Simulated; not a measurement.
**A computed series for CaSe: pressure series**

Start from CaSe in the rock salt structure (space group Fm-3m, No. 225; a = 5.958 Å).

Cell and atoms are relaxed at each pressure.

The values are results of plane-wave PAW DFT at the PBE level (unnamed code 420 eV), without spin-orbit coupling, not measurements.

```csv
case,electron mass,width of the top valence band,band gap
base,"1.4 mₑ along k, 0.29 mₑ across (at X)",1.62 eV,2.08 eV
pressure −2 GPa,"1.5 mₑ along k, 0.31 mₑ across (at X)",1.53 eV,2.18 eV
pressure −1 GPa,"1.4 mₑ along k, 0.30 mₑ across (at X)",1.58 eV,2.13 eV
pressure 0.3 GPa,"1.4 mₑ along k, 0.29 mₑ across (at X)",1.64 eV,2.07 eV
pressure 0.7 GPa,"1.4 mₑ along k, 0.29 mₑ across (at X)",1.65 eV,2.05 eV
pressure 1.5 GPa,"1.4 mₑ along k, 0.28 mₑ across (at X)",1.69 eV,2.02 eV
pressure 3 GPa,"1.4 mₑ along k, 0.27 mₑ across (at X)",1.75 eV,1.95 eV
pressure 5 GPa,"1.4 mₑ along k, 0.27 mₑ across (at X)",1.82 eV,1.86 eV
pressure 7.5 GPa,"1.4 mₑ along k, 0.25 mₑ across (at X)",1.90 eV,1.76 eV
pressure 10 GPa,?,?,?
```

Problem. Complete the table.

Solution. 
- pressure 10 GPa, electron mass: 1.4 mₑ along k, 0.24 mₑ across (at X)
- pressure 10 GPa, width of the top valence band: 1.98 eV
- pressure 10 GPa, band gap: 1.66 eV

Load acts through the strain it causes; cell and atoms are relaxed under it. Masses are band curvatures over ±0.01 Å⁻¹ around the edge. Along k means along the line from Γ to the band edge. No phonon test of stability was made. Competing high-pressure phases were not computed.
